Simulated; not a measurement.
## H2 on wurtzite AlN(10-10)

Model: wurtzite AlN(10-10), 3x2 cell, 3 double layers, lowest double layer fixed; cell 9.3 x 10.0 Å; about 6 Å thick over its heavy atoms, 24 atoms held. Calculation: PBE-D3(BJ) (plane waves to 420 eV, PAW). Sampling: 1x1x1 k points. The slab states were run without spin polarisation. Results hold for this slab, coverage and mesh. Each barrier is the saddle point's height over the relaxed start (climbing-image NEB, finished by a saddle search where needed); no vibrational corrections are included. A partial Hessian shows a single imaginary mode at each top, within the atoms moved. The relaxed ends are local minima reached from one prepared geometry each.

```
step                                                                                   adsorption (eV)  barrier (eV)  reaction energy (eV)  product desorption (eV)                                                                                                                                                                                                                                                                                                                                                                          outcome
-------------------------------------------------------------------------------------  ---------------  ------------  --------------------  -----------------------  -------------------------------------------------------------------------------------------------------------------------------------------------------------------------------------------------------------------------------------------------------------------------------------------------------------------------------------------------------------------------------
H2 dissociates at its H-H bond, H on Al and H on N (to an N site 1.8 Å from the first)            -0.31             -                 -1.31                        -  the path is no single step: it dips on the way, to +0.01 eV against the start (images of the band, not relaxed states; only the highest image climbs, so other tops are lower bounds), and its highest point (where H2 is still whole, H-H 0.76 Å, so that this is no barrier to breaking the bond) lies 0.16 eV over the start, 0.16 eV over the lowest state before it and 1.47 eV over the lowest state after it; reaction energy between the relaxed ends -1.31 eV
H2 dissociates at its H-H bond, H on Al and H on N (to an N site 3.2 Å from the first)                -             -                 -0.99                        -                                                              the top found is not that of the dissociation: H2 is still whole there (H-H 0.76 Å), and its bond breaks only later on the path; this top lies 0.16 eV over the relaxed start, the energy is near 0.00 eV before the rise and +0.02 eV after the fall, and the fully relaxed end lies at -0.99 eV (the top comes from a saddle search, the energies along the path from an unfinished band)
```

A negative sign marks an exothermic change. Adsorption energies are against the free molecule and the surface state that the step starts from.
